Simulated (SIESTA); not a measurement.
Troubleshooting SIESTA: a failed run on TeMoWSeS₂ (P3m1, 12 atoms in the cell). The aim is a self-consistent single point with DFT, LDA PW92, numerical atomic orbitals DZP, PseudoDojo LDA standard norm-conserving potentials (rewritten from UPF to PSML).

Cell that was meant: a = 3.3638 Å, b = 3.3638 Å, c = 39.9871 Å, α = 90.00°, β = 90.00°, γ = 120.00°.

Part of the input:

```
%block LatticeVectors
     1.000000000    0.000000000    0.000000000
    -0.500000000    0.866025435    0.000000000
     0.000000000    0.000000000   11.887322227
AtomicCoordinatesFormat      Ang
%block AtomicCoordinatesAndAtomicSpecies
     0.000000000    0.000000000   13.177332457  1
     0.000000000    0.000000000    9.283793399  1
```

Output (repeated stretches shortened):

```
reinit: Reading from file input.fdf

reinit: System Name: TeMoWSeS2
reinit: System Label: TeMoWSeS2

ERROR

FDF module: fdf_bline: block_fdf structure not initialized

     File: fdf.F90
     Line:  2491
Note: The following floating-point exceptions are signalling: IEEE_INVALID_FLAG IEEE_OVERFLOW_FLAG
STOP Stopping Program
```

### Question
From the messages shown, name the fault and mend the input.

### Answer
The fault is a section without its end line. The LatticeVectors block is opened but never closed, so the parser can't read it as a block. To fix it, close the block after its third vector. The program stopped before any SCF iteration.

The sound input it was made from differs as follows (other fixes are possible):
```diff
+%endblock LatticeVectors
```

With that input, the run converged in 22 iterations: free energy E − TS -21446.2195 eV; top of the valence band (on the code's own zero) -3.87 eV; gap on the k-point mesh 0.09 eV; pressure -7.63 GPa; largest force (vector length) 1.245 eV/Å (DFT, LDA PW92, numerical atomic orbitals DZP, PseudoDojo LDA standard norm-conserving potentials (rewritten from UPF to PSML)).

On the sound input: the starting cell comes from a database of computed structures (which also holds hypothetical and non-ambient phases and stackings), without a prior relaxation at this level. Its lattice was rescaled by a random factor within 2.5 % of one. Spin-orbit coupling is off. Spin polarisation is off. The 11 × 11 × 1 k-point mesh misses the K point, where such layers usually have their conduction-band edge, so the true gap at this level may be smaller than the printed one or closed. Values carry the incompleteness of an atom-centred basis. The cell holds a slab of four layers (MoS₂, MoTe₂, WSe₂ and WS₂) with vacuum along c, so the pressure is an average over slab and vacuum that depends on the vacuum's thickness, not the pressure of a bulk crystal. Forces in this geometry exceed 1 eV/Å.
